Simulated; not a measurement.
# Several settings converged on a (001) slab of Te2Rh (cut from a parent of space group no. 164; 6 atoms in the cell)

```
CELL_PARAMETERS angstrom
      3.91795     0.00000     0.00000
     -1.95898     3.39305     0.00000
      0.00000     0.00000    22.21300
ATOMIC_POSITIONS crystal
  Te 0.33333 0.66667 0.43794
  Te 0.66667 0.33333 0.31513
  Rh 0.00000 0.00000 0.37654
  Te 0.33333 0.66667 0.68487
  Te 0.66667 0.33333 0.56206
  Rh 0.00000 0.00000 0.62346
```

Base method: PBEsol, default PAW files made with PBE (plane waves).

Base settings: basis.ecutwfc = 30.9 Ry; kpoints.mp_grid.grid = 9 9 1; hamiltonian.xc = pbesol; hamiltonian.pseudopotentials = {kind: paw} (the program's default PAW files); scf.occupations.method = gaussian; scf.occupations.width = 0.0073 Ry.

The count of work is k-points × plane waves × bands × iterations; it is no time. Core times come from one kind of shared machine, to one figure; runs under 30 s give none.

**The vacuum**

The mesh stays at the base's, so the ladder's end is converged at best in this setting alone.

Only quantities that move along the ladder and can be compared are tabulated.

| vacuum between outermost atoms (Å) | free energy less the last step's (meV/atom) | largest difference of a force vector from the last step's (eV/Å) | count of work / last |
|---|---|---|---|
| 3.0 | -65.88 | 0.173 | 0.25 |
| 4.0 | -21.44 | 0.192 | 0.32 |
| 5.0 | -3.15 | 0.089 | 0.35 |
| 6.0 | -0.22 | 0.023 | 0.38 |
| 7.0 | 0.02 | 0.006 | 0.40 |
| 8.0 | 0.02 | 0.002 | 0.42 |
| 10.0 | 0.00 | 0.000 | 0.47 |
| 12.0 | 0.00 | 0.000 | 0.53 |
| 14.0 | 0.00 | 0.000 | 0.58 |
| 17.0 | -0.01 | 0.000 | 0.66 |
| 20.0 | 0.00 | 0.000 | 0.74 |
| 25.0 | 0.00 | 0.000 | 0.87 |
| 30.0 | 0.00 | 0.000 | 1.0 |

Smallest vacuum between outermost atoms (Å) that holds the forces within 0.005 eV/Å of the last step, with all finer ones: 8.0, at 0.42 of the last step's count of work; the step before is off by 0.006 eV/Å.

Smallest vacuum between outermost atoms (Å) that holds the free energy within 0.5 meV/atom of the last step, with all finer ones: 6.0, at 0.38 of the last step's count of work; the step before is off by 3.2 meV/atom.

**The plane-wave cutoff**

The mesh stays at the base's, so the ladder's end is converged at best in this setting alone.

Only quantities that move along the ladder and can be compared are tabulated.

```csv
basis.ecutwfc,free energy less the last step's (meV/atom),largest difference of a force vector from the last step's (eV/Å),count of work / last
15.4 Ry,5872.25,0.365,0.14
18.4 Ry,1089.88,0.020,0.16
21.7 Ry,130.79,0.044,0.21
26.1 Ry,6.13,0.004,0.27
30.9 Ry,1.95,0.001,0.36
37.1 Ry,0.55,0.001,0.47
46.3 Ry,0.17,0.000,0.64
61.7 Ry,0.00,0.000,1.0
```

Coarsest basis.ecutwfc that holds the forces within 0.005 eV/Å of the last step, with all finer ones: 26.1 Ry, at 0.27 of the last step's count of work; the step before is off by 0.044 eV/Å.

Coarsest basis.ecutwfc that holds the free energy within 1 meV/atom of the last step, with all finer ones: 37.1 Ry; the step before is off by 1.9 meV/atom.

**The depth of the relaxed slab**

On a (001) slab of Te2Rh (cut from a parent of space group no. 164; 3 atoms in the cell), and deeper slabs.

In this ladder: relax = atoms; relax.f_tol = 0.02 eV/Å.

Surface energy = (E_slab − N e_bulk)/2A, with e_bulk from the bulk crystal on its finest mesh (430 k-points); errors per atom of slab and bulk, whose meshes differ, grow with N.

The mesh stays at the base's, so the ladder's end is converged at best in this setting alone.

Only quantities that move along the ladder and can be compared are tabulated.

| atoms | surface energy (J/m²) | relaxation steps | core time / last (rough) |
|---|---|---|---|
| 3 | 0.322 | 3 | – |
| 9 | 0.274 | 4 | 0.2 |
| 12 | 0.264 | 6 | 0.5 |
| 15 | 0.252 | 7 | 1 |

The surface energy still falls by about 0.01 J/m² with each of the last two added layers and doesn't level off, as an error per atom between slab and bulk would make it do. So the last step is no converged value, and this ladder can't tell which depth is enough.

On the base run: the starting cell comes from a database of computed structures (which also holds hypothetical and non-ambient phases and stackings), without a prior relaxation at this level. The slab is cut from that crystal, and its faces are unrelaxed. Its lattice was rescaled by up to half a per cent. Spin polarisation is off.

Left out of this page: 1 run of the series outside the window shown, repeating another row's setting, or not comparable.

Keys are those of the program.
